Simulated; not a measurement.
**CH3 on the 1x1 (110) surface of bcc Mo, one in a 2x2 cell, started at the site 'bridge Mo-Mo (span 3.2 Å)'**

Calculation: r2SCAN, at the PBE geometry (plane waves to 500 eV, PAW).

Set-up: 20 atoms, 6.5 Å thick at the start under the adsorbate (thin: gaps and levels are the slab's own); mesh 6x6x1; 0.1 eV smearing; dipole correction on; single point; on the structure that PBE left under its start's symmetry; no spin, no spin-orbit, no U, no dispersion correction. At the end it is bonded to 3 Mo. In PBE it is, or lies within 0.03 eV of, the lowest of the starts that converged; the order may differ at this level.

```
Item                                                                                                                                             Result
--------------------------------------------------------------------------------------  ---------------------------------------------------------------
adsorption energy against CH4(g) − ½ H2(g) at the same level                                                                                   -0.12 eV
work function of the top face                                                                                                                   3.68 eV
change of the work function                                                                                                                    -0.95 eV
change of the step from the bottom to the top vacuum level, against the clean slab                                                             -0.92 eV
height of the binding atom over the mean of the host atoms within 0.3 Å of the top one                                                          1.742 Å
nearest host atoms of the binding atom                                                                         Mo at 2.29 Å, Mo at 2.45 Å, Mo at 2.45 Å
note                                                                                    in the relaxation the adsorbate left its starting site by 0.8 Å
cost                                                                                                              about 4 core-minutes (a rough figure)
```

A negative adsorption energy means that the adsorbate is more stable on the surface than in its reference.
